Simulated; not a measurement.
## Cohesive energy of Sb (model structure, started from the C4 type, I4₁32, No. 214, 4 atoms in the cell) at several levels of theory

No measured value is used here.

### Question
Put these levels in order of the cohesive energy that they give for Sb (model structure, started from the C4 type, I4₁32, No. 214, 4 atoms in the cell), smallest first: PBE, PBEsol, r²SCAN.

### Answer
r²SCAN (1.77 eV/atom), PBE (2.00 eV/atom), PBEsol (2.27 eV/atom)

Unless a cell is named, each level is at its own relaxed cell (PBE 66.19, PBEsol 63.52, r²SCAN 64.22 Å³/atom).

Free atoms are spin-polarised, in the lowest state found; at levels without +SOC their spin–orbit coupling is left out.  Density-functional levels without +SOC have no spin–orbit coupling, which shifts binding energies of heavy elements. Each level is taken at its own relaxed cell. Cutoffs differ between the levels. The program's density-functional and Hartree–Fock values are scalar-relativistic unless marked +SOC, with PAW data made under PBE.

A model structure was made by putting elements into a prototype or built by hand; it is no filed structure, need not be a known phase, and can be a saddle point held by its symmetry.
